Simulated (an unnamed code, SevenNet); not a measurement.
For YOF (P4/nmm, No. 129; start mp-10219), the machine-learned potential SevenNet-0 (trained on PBE and PBE+U data) gives:

```
Quantity                         Result
------------------------------  -------
equilibrium lattice constant a  3.875 Å
lattice parameter c             5.517 Å
```

### Question
What does PBEsol (unnamed code, PAW) give for the same quantities?

### Answer

- lattice constant a: 3.811 Å (drops by 1.7 %)
- lattice parameter c: 5.422 Å (shrinks by 1.7 %)

Changes are worked out from the printed values.

Unless a cell is named, each level is at its own relaxed cell (SevenNet-0 13.80, PBEsol 13.12 Å³/atom).

Caveats: the relaxation could not lower the start's symmetry, so the cell can be a saddle point above a distorted one (SevenNet-0, PBEsol). The unnamed code's density-functional and Hartree–Fock values are scalar-relativistic unless marked +SOC, with PAW data made under PBE.

A start named mp-… is a Materials Project structure, which can be a computed phase never made.
